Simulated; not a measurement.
Take GeS in the GeS type structure (space group Pnma, No. 62; a = 10.661 Å, b = 3.681 Å, c = 4.356 Å; layered, stacked along the Cartesian x axis) as the base.

Perturbation: the layers are restacked (one layer a cell, next layer shifted by [1/2, 0], start Cmc2_1; a/√3 is a third of the long diagonal of a hexagonal layer's cell, and shifts in brackets are in units of the in-plane vectors) and relaxed.

Levels (PAW): PBE-D3(BJ) (420 eV, no spin-orbit coupling); PBE+SOC (420 eV, with spin-orbit coupling).

The geometry is relaxed with PBE-D3(BJ).

PBE-D3(BJ) gap character: direct at Y
PBE-D3(BJ) width of the top valence band: 2.11 eV

Q: Predict the hole mass, electron mass, gap character and width of the top valence band from PBE+SOC.

A: The hole mass is 1.6 mₑ along the short in-plane axis (3.71 Å), 0.82 mₑ along the stacking axis, 1.1 mₑ along the longer in-plane axis (4.29 Å) (at Y); the electron mass amounts to 1.6 mₑ along the short in-plane axis, 0.11 mₑ along the stacking axis, 0.78 mₑ along the longer in-plane axis (at Y); the gap character (in this cell's own zone, which can be folded) is still direct at Y; the width of the top valence band stays essentially unchanged (2.09 eV, against 2.11 eV from PBE-D3(BJ)).

Single points use the geometry relaxed with PBE-D3(BJ). Differences between runs with and without spin-orbit coupling are approximate. Effective masses come from finite differences of ±0.01 Å⁻¹. Stability against distortions was not tested. The program warned that a D3 coordination switch lies within reach, so dispersion energies are less smooth here. Labels are those of the standard path for the cell's own space group.
